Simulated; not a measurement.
Band offsets of MgO less GaN at a (10-10) junction, both in the wurtzite type (MgO held in this type, which need not be the stable form) on the lattice of GaN, plain interfaces, from a 4/4 superlattice relaxed at PBE. Every level ran on that geometry; hybrids on coarser meshes.

Methods: PBE (plane waves to 420 eV, PAW); HSE06 (plane waves to 420 eV, PAW); HSE06 with spin-orbit coupling (plane waves to 420 eV, PAW). Geometries and values that name no level are of the first. Values not marked SOC have no spin–orbit coupling; PBE gaps are too small against experiment. Its k-point mesh 7×5×1, Fermi–Dirac width 0.01 eV. HSE06 ran on meshes of its own (6×4×4, 5×3×1, 5×3×3); its edges and gaps are taken over the mesh and over extra points off it, mostly where PBE has its edges.

```
level                     valence offset (eV)  conduction offset (eV)  alignment
------------------------  -------------------  ----------------------  ---------
PBE                                     -1.96                       –          –
HSE06 edges, PBE line-up                    ?                       ?          ?
HSE06                                       ?                       ?          –
HSE06+SOC                                   ?                       ?          ?
```

Q: What belongs in the gaps?

A: 
- HSE06 edges, PBE line-up, valence offset (eV): -2.37
- HSE06 edges, PBE line-up, conduction offset (eV): -0.17
- HSE06 edges, PBE line-up, alignment: type II
- HSE06, valence offset (eV): -2.37
- HSE06, conduction offset (eV): -0.17
- HSE06+SOC, valence offset (eV): -2.37
- HSE06+SOC, conduction offset (eV): -0.18
- HSE06+SOC, alignment: type II

Against the last row, PBE's valence offset differs by +0.41 eV (PBE less that row).
